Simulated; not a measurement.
The reference is LiH in the rock salt structure (space group Fm-3m, No. 225).

```yaml
crystal:
  lattice:
    - [0.00000, 2.00373, 2.00373]
    - [2.00373, 0.00000, 2.00373]
    - [2.00373, 2.00373, 0.00000]
  atoms:
    - { symbol: H, position: [0.00000, 0.00000, 0.00000] }
    - { symbol: Li, position: [0.50000, 0.50000, 0.50000] }
```

Cartesian axes are those of the cell as printed.

All numbers come from PBE, PAW, 420 eV (without spin-orbit coupling), earlier PAW set.

Perturbation: an isotropic linear strain of +1.76 %, atoms relaxed at fixed cell.

Q: Predict the stress tensor and what it implies for the stiffness.

A: Stress of the strained cell less that of the base (GPa, compression positive):
```
  -1.74    0.00    0.00
   0.00   -1.74    0.00
   0.00    0.00   -1.74
```

Then B = −ΔP/(ΔV/V₀) with ΔV/V₀ = 0.0537 gives secant stiffness values (nonlinear terms included at this strain): B ≈ 32 GPa.

No phonon test of stability was made.
